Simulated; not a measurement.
The net magnetic moment of the cell in a series of structures.

Cell A: a supercell of 64 sites of Si (diamond, Fd-3m) with Fe on a Si site (4 Si at 2.26 Å), k-point mesh 2×2×2.
```xyz
64
Lattice="10.9400 0.0000 0.0000 0.0000 10.9400 0.0000 0.0000 0.0000 10.9400" Properties=species:S:1:pos:R:3 pbc="T T T"
Si    10.9400    10.9400    10.9400
Si     9.5645     6.8366     1.3755
Si    10.9380     8.2032     2.7368
Si     9.5719     9.5719     9.5719
Si     2.7368     0.0020     2.7368
Si     1.3755     6.8366     9.5645
Si     2.7368     8.2032    10.9380
Si     1.3681     9.5719     1.3681
Si     0.0000     0.0000     5.4700
Si     9.5718     6.8369     6.8369
Si     0.0020     8.2032     8.2032
Si     9.5645     9.5645     4.1034
Si     2.7368    10.9380     8.2032
Si     1.3682     6.8369     4.1030
Si     2.7525     8.1875     5.4636
Si     1.3755     9.5645     6.8366
Si     0.0000     5.4700     0.0000
Si     9.5719     1.3681     1.3681
Si     0.0020     2.7368     2.7368
Si     9.5645     4.1034     9.5645
Si     2.7525     5.4764     2.7525
Si     1.3681     1.3681     9.5719
Si     2.7368     2.7368     0.0020
Si     1.3755     4.1034     1.3755
Si    10.9400     5.4700     5.4700
Si     9.5645     1.3755     6.8366
Si    10.9380     2.7368     8.2032
Si     9.5718     4.1030     4.1030
Si     2.7525     5.4636     8.1875
Si     1.3755     1.3755     4.1034
Si     2.7525     2.7525     5.4764
Si     1.3682     4.1030     6.8369
Si     5.4700     0.0000     0.0000
Si     4.1030     6.8369     1.3682
Si     5.4636     8.1875     2.7525
Si     4.1034     9.5645     9.5645
Si     8.2032    10.9380     2.7368
Si     6.8369     6.8369     9.5718
Si     8.2032     8.2032     0.0020
Si     6.8366     9.5645     1.3755
Si     5.4700    10.9400     5.4700
Si     4.1651     6.7749     6.7749
Si     5.4764     8.1875     8.1875
Si     4.1030     9.5718     4.1030
Si     8.2032     0.0020     8.2032
Si     6.7749     6.7749     4.1651
Si     8.1875     8.1875     5.4764
Si     6.8369     9.5718     6.8369
Si     5.4700     5.4700    10.9400
Si     4.1034     1.3755     1.3755
Si     5.4764     2.7525     2.7525
Si     4.1030     4.1030     9.5718
Si     8.1875     5.4636     2.7525
Si     6.8366     1.3755     9.5645
Si     8.2032     2.7368    10.9380
Si     6.8369     4.1030     1.3682
Fe     5.4700     5.4700     5.4700
Si     4.1030     1.3682     6.8369
Si     5.4636     2.7525     8.1875
Si     4.1651     4.1651     4.1651
Si     8.1875     5.4764     8.1875
Si     6.8369     1.3682     4.1030
Si     8.1875     2.7525     5.4636
Si     6.7749     4.1651     6.7749
```

Cell B: a supercell of 64 sites of Si (diamond, Fd-3m) with Fe off the lattice sites (10 Si at 2.41–2.73 Å), k-point mesh 2×2×2.
```
FeSi64
1.0
   10.93998     0.00000     0.00000
    0.00000    10.93998     0.00000
    0.00000     0.00000    10.93998
Si Fe
64 1
Direct
  0.00005   0.99995   0.99995
  0.87631   0.62631   0.12369
  0.00025   0.75025   0.25054
  0.87502   0.87500   0.87500
  0.24975   0.99975   0.25054
  0.12500   0.62502   0.87500
  0.24995   0.75005   0.99995
  0.12500   0.87500   0.12498
  0.00025   0.99975   0.49946
  0.87524   0.62524   0.62524
  0.00005   0.75005   0.75005
  0.87448   0.87500   0.37500
  0.24995   0.99995   0.75005
  0.12500   0.62448   0.37500
  0.24975   0.75025   0.49946
  0.12500   0.87500   0.62502
  0.00025   0.49946   0.99975
  0.87524   0.12476   0.12476
  0.99925   0.24989   0.24989
  0.87448   0.37500   0.87500
  0.25075   0.50011   0.24989
  0.12500   0.12498   0.87500
  0.24975   0.25054   0.99975
  0.12500   0.37500   0.12552
  0.99925   0.50011   0.50011
  0.87631   0.12369   0.62631
  0.00025   0.25054   0.75025
  0.87481   0.37500   0.37500
  0.24975   0.49946   0.75025
  0.12500   0.12552   0.37500
  0.25075   0.24989   0.50011
  0.12500   0.37500   0.62448
  0.50054   0.99975   0.99975
  0.37476   0.62524   0.12476
  0.49989   0.74925   0.24989
  0.37498   0.87500   0.87500
  0.75011   0.00075   0.24989
  0.62500   0.62448   0.87500
  0.74946   0.75025   0.99975
  0.62500   0.87500   0.12552
  0.49989   0.00075   0.50011
  0.37369   0.62631   0.62631
  0.50054   0.75025   0.75025
  0.37552   0.87500   0.37500
  0.74946   0.99975   0.75025
  0.62500   0.62481   0.37500
  0.75011   0.74925   0.50011
  0.62500   0.87500   0.62448
  0.49989   0.50011   0.00075
  0.37369   0.12369   0.12369
  0.49804   0.24804   0.24804
  0.37552   0.37500   0.87500
  0.75196   0.50196   0.24804
  0.62500   0.12552   0.87500
  0.75011   0.24989   0.00075
  0.62500   0.37500   0.12519
  0.49804   0.50196   0.50196
  0.37476   0.12476   0.62524
  0.49989   0.24989   0.74925
  0.37519   0.37500   0.37500
  0.75011   0.50011   0.74925
  0.62500   0.12519   0.37500
  0.75196   0.24804   0.50196
  0.62500   0.37500   0.62481
  0.62500   0.37500   0.37500
```

Plane-wave PAW calculations with the program, its default PAW set, cutoff 420 eV, 500 eV for r2SCAN. The structures are at rest with PBE, within the held lattices; other levels are single points on them. Neutral cells; Fermi-Dirac smearing of at most 0.05 eV in the solids, energies taken to zero width. The lattices are those relaxed with PBE, so at other levels the solids can be strained, which adds to the spread. Larger cells are relaxed from a start prepared with the learned potential CHGNet till forces fall under 0.03 eV/Å, which some starts already meet. No structure search was made; lower ones may exist. Spin states are those reached from the starting moments, not proven ground states. Values are for these cell sizes. A dispersion term ran beside these levels; it doesn't touch the electrons. Collinear spins.

### Question
Give the net magnetic moment of the cell (μB) at the level PBE, cell by cell.

### Answer
| system | PBE |
|---|---|
| A | 0.00 |
| B | 2.00 |

With PBE the value of B exceeds that of A by 2 μB.

### Question
And at the other levels?

### Answer
| cell | r2SCAN |
|---|---|
| A | 0.00 |
| B | 2.00 |

With r2SCAN the value of B exceeds that of A by 2 μB.
